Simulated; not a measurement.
Surface energy of the (10-11) surface of hcp Ti in its 1x1 cell, outermost plane spacing 0.37 Å in the ideal cut, worked from total energies, which count from the potentials' own zero.

Calculation: PBE (plane waves to 420 eV, PAW).

Model: 12-atom slab, 11.5 Å thick at the start, 13x7x1 mesh, Fermi-Dirac 0.1 eV, dipole correction, all atoms relaxed; held to the part of the start's symmetry that mesh and held atoms allow; no spin, no spin-orbit, no U.

```json
[
 {"quantity": "slab, Ti12", "value": "-29992.2594 eV"},
 {"quantity": "bulk cell, Ti2, on the slab's in-plane mesh", "value": "-4999.3312 eV"},
 {"quantity": "area of one face", "value": "15.581 Å²"}
]
```

Q: What surface energy follows, as the mean over the slab's two faces?

A: the slab holds N = 6 bulk cells, so E(slab) − N·E(bulk) = 3.728 eV. Divided by 2A = 31.16 Å² this is 119.6 meV/Å², and with 1 eV/Å² = 16.02 J/m², γ = 1.92 J/m².
